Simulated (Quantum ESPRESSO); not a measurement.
# Worked example: self-consistent single point of Zr (P6_3/mmc, 2 atoms in the cell) in Quantum ESPRESSO

Method: revPBE, SSSP 1.1.2 precision (PBE) pseudopotentials (plane waves; Quantum ESPRESSO).

Input as run:

```fortran
&control
   calculation = 'scf',
   prefix = 'Zr',
   outdir = './tmp/',
   pseudo_dir = './',
   tprnfor = .true.,
   tstress = .true.,
/
&system
   ibrav = 0,
   nat = 2,
   ntyp = 1,
   ecutwfc = 50,
   ecutrho = 400,
   occupations = 'smearing',
   smearing = 'marzari-vanderbilt',
   degauss = 0.0073499,
   input_dft = 'revpbe',
/
&electrons
   conv_thr = 1.0d-9,
   mixing_beta = 0.5,
/
ATOMIC_SPECIES
Zr    91.2240  Zr_pbe_v1.uspp.F.UPF
CELL_PARAMETERS angstrom
   3.2674110401     0.0000000000     0.0000000000
  -1.6337055200     2.8296609653     0.0000000000
   0.0000000000     0.0000000000     5.2172180000
ATOMIC_POSITIONS angstrom
Zr    0.0000000000    1.8864406435    1.3043045000
Zr    1.6337055200    0.9432203218    3.9129135000
K_POINTS automatic
9 9 5  0 0 0
```

Log, with long lists cut:

```
     Message from routine setup:
     using ibrav=0 with symmetry is DISCOURAGED, use correct ibrav instead
     G-vector sticks info
     --------------------
     sticks:   dense  smooth     PW     G-vecs:    dense   smooth      PW
     Sum        1045     517    163                43995    15501    2623

     bravais-lattice index     =            0
     lattice parameter (alat)  =       6.1745  a.u.
     unit-cell volume          =     325.5171 (a.u.)^3
     number of atoms/cell      =            2
     number of atomic types    =            1
     number of electrons       =        24.00
     number of Kohn-Sham states=           16
     kinetic-energy cutoff     =      50.0000  Ry
     charge density cutoff     =     400.0000  Ry
     scf convergence threshold =      1.0E-09
     mixing beta               =       0.5000
     number of iterations used =            8  plain     mixing
     Exchange-correlation= REVPBE
                           (   1   4   4   4   0   0   0)

     crystal axes: (cart. coord. in units of alat)
               a(1) = (   1.000000   0.000000   0.000000 )
               a(2) = (  -0.500000   0.866025   0.000000 )
               a(3) = (   0.000000   0.000000   1.596744 )

     reciprocal axes: (cart. coord. in units 2 pi/alat)
               b(1) = (  1.000000  0.577350 -0.000000 )
               b(2) = (  0.000000  1.154701  0.000000 )
               b(3) = (  0.000000 -0.000000  0.626275 )

     ./Zr_pbe_v1.uspp.F.UPF
     Pseudo is Ultrasoft + core correction, Zval = 12.0
     Using radial grid of  887 points,  6 beta functions with:
     Q(r) pseudized with  6 coefficients,  rinner =    1.200   1.200   1.200
                                                       1.200   1.200

     atomic species   valence    mass     pseudopotential
     Zr               12.00    91.22400     Zr( 1.00)

     24 Sym. Ops., with inversion, found (12 have fractional translation)

   Cartesian axes

     site n.     atom                  positions (alat units)
         1        Zr     tau(   1) = (   0.0000000   0.5773503   0.3991859  )
         2        Zr     tau(   2) = (   0.5000000   0.2886751   1.1975578  )

     number of k points=    36  Marzari-Vanderbilt smearing, width (Ry)=  0.0073
                       cart. coord. in units 2pi/alat
        k(    1) = (   0.0000000   0.0000000   0.0000000), wk =   0.0049383
        k(    2) = (   0.0000000   0.0000000   0.1252549), wk =   0.0098765
        k(    3) = (   0.0000000   0.0000000   0.2505098), wk =   0.0098765
   [... 33 lines left out ...]

     Dense  grid:    43995 G-vectors     FFT dimensions: (  40,  40,  64)

     Smooth grid:    15501 G-vectors     FFT dimensions: (  27,  27,  48)

     Initial potential from superposition of free atoms

     starting charge      23.9957, renormalised to      24.0000

     negative rho (up, down):  1.223E-01 0.000E+00

     Self-consistent Calculation

     iteration #  1     ecut=    50.00 Ry     beta= 0.50
     Davidson diagonalization with overlap
     ethr =  1.00E-02,  avg # of iterations =  2.0

     Threshold (ethr) on eigenvalues was too large:
     Diagonalizing with lowered threshold

     Davidson diagonalization with overlap
     ethr =  1.28E-04,  avg # of iterations =  2.0

     negative rho (up, down):  1.234E-01 0.000E+00

     total energy              =    -198.35166696 Ry
     estimated scf accuracy    <       0.03644503 Ry

     iteration #  2     ecut=    50.00 Ry     beta= 0.50
     Davidson diagonalization with overlap
     ethr =  1.52E-04,  avg # of iterations =  2.0

     negative rho (up, down):  1.249E-01 0.000E+00

     total energy              =    -198.35444919 Ry
     estimated scf accuracy    <       0.00337854 Ry

     iteration #  3     ecut=    50.00 Ry     beta= 0.50
     Davidson diagonalization with overlap
     ethr =  1.41E-05,  avg # of iterations =  2.0

     negative rho (up, down):  1.256E-01 0.000E+00

     total energy              =    -198.35485224 Ry
     estimated scf accuracy    <       0.00024064 Ry

   [... 3 blocks of this kind left out ...]

     iteration #  7     ecut=    50.00 Ry     beta= 0.50
     Davidson diagonalization with overlap
     ethr =  1.94E-10,  avg # of iterations =  3.9

     negative rho (up, down):  1.254E-01 0.000E+00

     total energy              =    -198.35488416 Ry
     estimated scf accuracy    <          3.8E-09 Ry

     iteration #  8     ecut=    50.00 Ry     beta= 0.50
     Davidson diagonalization with overlap
     ethr =  1.56E-11,  avg # of iterations =  2.4

     negative rho (up, down):  1.254E-01 0.000E+00

     End of self-consistent calculation

          k = 0.0000 0.0000 0.0000 (  1913 PWs)   bands (ev):

   -35.3322 -35.2013 -13.7810 -13.0077 -13.0077 -12.8959 -12.8834 -12.8834
     8.0593  10.7137  14.5119  14.5119  14.6242  14.6394  15.1646  15.1646

          k = 0.0000 0.0000 0.1253 (  1924 PWs)   bands (ev):

   -35.3199 -35.2140 -13.7011 -12.9959 -12.9959 -12.9855 -12.8954 -12.8954
     8.3741  10.6495  14.1423  14.3844  14.3844  14.3857  14.9482  14.9482

   [... 34 blocks of this kind left out ...]

     the Fermi energy is    13.6802 ev

!    total energy              =    -198.35488416 Ry
     estimated scf accuracy    <          1.1E-10 Ry
     smearing contrib. (-TS)   =      -0.00023184 Ry
     internal energy E=F+TS    =    -198.35465232 Ry

     The total energy is F=E-TS. E is the sum of the following terms:
     one-electron contribution =     -38.41923024 Ry
     hartree contribution      =      27.94209540 Ry
     xc contribution           =     -35.54265304 Ry
     ewald contribution        =    -152.33486444 Ry

     convergence has been achieved in   8 iterations

     negative rho (up, down):  1.254E-01 0.000E+00

     Forces acting on atoms (cartesian axes, Ry/au):

     atom    1 type  1   force =     0.00000000    0.00000000    0.00000000
     atom    2 type  1   force =     0.00000000   -0.00000000    0.00000000

     Total force =     0.000000     Total SCF correction =     0.000000

     negative rho (up, down):  1.254E-01 0.000E+00
          total   stress  (Ry/bohr**3)                   (kbar)     P=      -11.91
  -0.00009013   0.00000000   0.00000000          -13.26        0.00        0.00
   0.00000000  -0.00009013   0.00000000            0.00      -13.26        0.00
   0.00000000   0.00000000  -0.00006266            0.00        0.00       -9.22

   JOB DONE.
```

The run converged in 8 iterations.

The starting cell comes from a database of computed structures (which also holds hypothetical and non-ambient phases and stackings), without a prior relaxation at this level. Its lattice was rescaled by a random factor within 2.5 % of one.
